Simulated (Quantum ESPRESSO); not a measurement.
Output of a Quantum ESPRESSO run (abridged):

```
     file Mg.pbe-n-kjpaw_psl.0.3.0.UPF: wavefunction(s)  3S renormalized
     G-vector sticks info
     --------------------
     sticks:   dense  smooth     PW     G-vecs:    dense   smooth      PW
     Sum        1945     967    295                57001    20107    3287

     bravais-lattice index     =            2
     lattice parameter (alat)  =      13.3248  a.u.
     unit-cell volume          =     591.4504 (a.u.)^3
     number of atoms/cell      =            4
     number of atomic types    =            2
     number of electrons       =        18.00
     number of Kohn-Sham states=           13
     kinetic-energy cutoff     =      40.0000  Ry
     charge density cutoff     =     320.0000  Ry
     scf convergence threshold =      1.0E-10
     mixing beta               =       0.3000
     number of iterations used =            8  plain     mixing
     Exchange-correlation= PBESOL
                           (   1   4  10   8   0   0   0)

     crystal axes: (cart. coord. in units of alat)
               a(1) = (  -0.500000   0.000000   0.500000 )
               a(2) = (   0.000000   0.500000   0.500000 )
               a(3) = (  -0.500000   0.500000   0.000000 )

     reciprocal axes: (cart. coord. in units 2 pi/alat)
               b(1) = ( -1.000000 -1.000000  1.000000 )
               b(2) = (  1.000000  1.000000  1.000000 )
               b(3) = ( -1.000000  1.000000 -1.000000 )

     ./Mg.pbe-n-kjpaw_psl.0.3.0.UPF
     Pseudo is Projector augmented-wave + core cor, Zval =  2.0
     Shape of augmentation charge: PSQ
     Using radial grid of 1129 points,  4 beta functions with:
     Q(r) pseudized with 0 coefficients

     ./Zr_pbe_v1.uspp.F.UPF
     Pseudo is Ultrasoft + core correction, Zval = 12.0
     Using radial grid of  887 points,  6 beta functions with:
     Q(r) pseudized with  6 coefficients,  rinner =    1.200   1.200   1.200
                                                       1.200   1.200

     atomic species   valence    mass     pseudopotential
     Mg                2.00    24.30500     Mg( 1.00)
     Zr               12.00    91.22400     Zr( 1.00)

     48 Sym. Ops., with inversion, found

   Cartesian axes

     site n.     atom                  positions (alat units)
         1        Mg     tau(   1) = (   0.0000000   0.0000000   0.0000000  )
         2        Mg     tau(   2) = (  -0.2500000   0.2500000   0.2500000  )
         3        Mg     tau(   3) = (  -0.7500000   0.7500000   0.7500000  )
         4        Zr     tau(   4) = (  -0.5000000   0.5000000   0.5000000  )

     number of k points=    29  Fermi-Dirac smearing, width (Ry)=  0.0037
                       cart. coord. in units 2pi/alat
        k(    1) = (   0.0000000   0.0000000   0.0000000), wk =   0.0039062
        k(    2) = (  -0.1250000   0.1250000  -0.1250000), wk =   0.0312500
        k(    3) = (  -0.2500000   0.2500000  -0.2500000), wk =   0.0312500
   [... 26 lines left out ...]

     Dense  grid:    57001 G-vectors     FFT dimensions: (  54,  54,  54)

     Smooth grid:    20107 G-vectors     FFT dimensions: (  40,  40,  40)

     Initial potential from superposition of free atoms

     starting charge      17.9951, renormalised to      18.0000

     negative rho (up, down):  6.169E-02 0.000E+00

     Self-consistent Calculation

     iteration #  1     ecut=    40.00 Ry     beta= 0.30
     Davidson diagonalization with overlap
     ethr =  1.00E-02,  avg # of iterations =  2.0

     Threshold (ethr) on eigenvalues was too large:
     Diagonalizing with lowered threshold

     Davidson diagonalization with overlap
     ethr =  1.37E-04,  avg # of iterations =  3.9

     negative rho (up, down):  6.139E-02 0.000E+00

     total energy              =    -197.22595830 Ry
     estimated scf accuracy    <       0.02226536 Ry

     iteration #  2     ecut=    40.00 Ry     beta= 0.30
     Davidson diagonalization with overlap
     ethr =  1.24E-04,  avg # of iterations =  1.0

     negative rho (up, down):  6.107E-02 0.000E+00

     total energy              =    -197.22368295 Ry
     estimated scf accuracy    <       0.00910729 Ry

     iteration #  3     ecut=    40.00 Ry     beta= 0.30
     Davidson diagonalization with overlap
     ethr =  5.06E-05,  avg # of iterations =  2.3

     negative rho (up, down):  6.111E-02 0.000E+00

     total energy              =    -197.22428793 Ry
     estimated scf accuracy    <       0.00047322 Ry

   [... 7 blocks of this kind left out ...]

     iteration # 11     ecut=    40.00 Ry     beta= 0.30
     Davidson diagonalization with overlap
     ethr =  9.18E-12,  avg # of iterations =  5.2

     negative rho (up, down):  6.113E-02 0.000E+00

     total energy              =    -197.22483477 Ry
     estimated scf accuracy    <          1.6E-10 Ry

     iteration # 12     ecut=    40.00 Ry     beta= 0.30
     Davidson diagonalization with overlap
     ethr =  8.77E-13,  avg # of iterations =  5.4

     negative rho (up, down):  6.113E-02 0.000E+00

     End of self-consistent calculation

          k = 0.0000 0.0000 0.0000 (  2565 PWs)   bands (ev):

   -42.6562 -20.7300 -20.7300 -20.7300  -0.2171   5.4079   5.4079   5.4079
     6.6242   6.6242   8.5816   8.5816   8.5816

          k =-0.1250 0.1250-0.1250 (  2550 PWs)   bands (ev):

   -42.6562 -20.7314 -20.7302 -20.7302  -0.0604   5.0827   5.4544   5.4544
     6.4771   6.4771   8.0961   8.8712   8.8712

   [... 27 blocks of this kind left out ...]

     the Fermi energy is     6.5539 ev

!    total energy              =    -197.22483477 Ry
     estimated scf accuracy    <          1.3E-11 Ry
     smearing contrib. (-TS)   =      -0.00125620 Ry
     internal energy E=F+TS    =    -197.22357857 Ry

     The total energy is F=E-TS. E is the sum of the following terms:
     one-electron contribution =     -44.81985538 Ry
     hartree contribution      =      26.33487916 Ry
     xc contribution           =     -22.37171065 Ry
     ewald contribution        =     -64.99781398 Ry
     one-center paw contrib.   =     -91.36907773 Ry

     convergence has been achieved in  12 iterations

     negative rho (up, down):  6.113E-02 0.000E+00

     Forces acting on atoms (cartesian axes, Ry/au):

     atom    1 type  1   force =     0.00000000    0.00000000   -0.00000000
   [... zero for the other atoms too ...]

     Total force =     0.000000     Total SCF correction =     0.000000

     negative rho (up, down):  6.113E-02 0.000E+00
          total   stress  (Ry/bohr**3)                   (kbar)     P=      -14.00
  -0.00009519   0.00000000  -0.00000000          -14.00        0.00       -0.00
   0.00000000  -0.00009519   0.00000000            0.00      -14.00        0.00
  -0.00000000   0.00000000  -0.00009519           -0.00        0.00      -14.00

   JOB DONE.
```

Q: Write an input that gives this output.

A: Other spellings and defaults could give the same log, and not every line can be read from it. The input that was run (DFT, PBEsol, plane waves, SSSP 1.1.2 efficiency (PBE) pseudopotentials):

```fortran
&control
 calculation = 'scf',
 prefix = 'scf',
 outdir = './tmp',
 pseudo_dir = './',
 tprnfor = .true.,
 tstress = .true.,
/
&system
 ibrav = 2,
 celldm(1) = 13.3247612609,
 nat = 4,
 ntyp = 2,
 ecutwfc = 40,
 ecutrho = 320,
 occupations = 'smearing',
 smearing = 'fermi-dirac',
 degauss = 0.0036749,
 input_dft = 'pbesol',
/
&electrons
 conv_thr = 1.0d-10,
 mixing_beta = 0.3,
/
ATOMIC_SPECIES
Mg    24.3050  Mg.pbe-n-kjpaw_psl.0.3.0.UPF
Zr    91.2240  Zr_pbe_v1.uspp.F.UPF
ATOMIC_POSITIONS crystal
Mg    0.0000000000    0.0000000000    0.0000000000
Mg    0.2500000000    0.2500000000    0.2500000000
Mg    0.7500000000    0.7500000000    0.7500000000
Zr    0.5000000000    0.5000000000    0.5000000000
K_POINTS automatic
8 8 8  0 0 0
```

The starting cell comes from a database of computed structures (which also holds hypothetical and non-ambient phases and stackings), without a prior relaxation at this level.
